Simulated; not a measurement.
The reference is Sr in the fcc (Cu type) structure (space group Fm-3m, No. 225; a = 5.923 Å). Axes: x, y, z lie along the cube axes.

Modification: biaxial strain −1.14 %, plane normal [001], relaxed out of plane (Cartesian); in-plane vectors clamped, the third vector and the atoms free.

Levels (PAW): PBEsol (420 eV, no spin-orbit coupling); r2SCAN (500 eV, without spin-orbit coupling).

The geometry is relaxed with PBEsol.

| Property | Value |
|---|---|
| PBEsol pressure | 0.1 GPa |

What does r2SCAN give at this geometry for the pressure?

The pressure rises by 1.2 GPa (0.1 GPa → 1.3 GPa).

Single points use the geometry relaxed with PBEsol. Their cutoffs differ, which shifts pressures a little. No phonon test of stability was made.
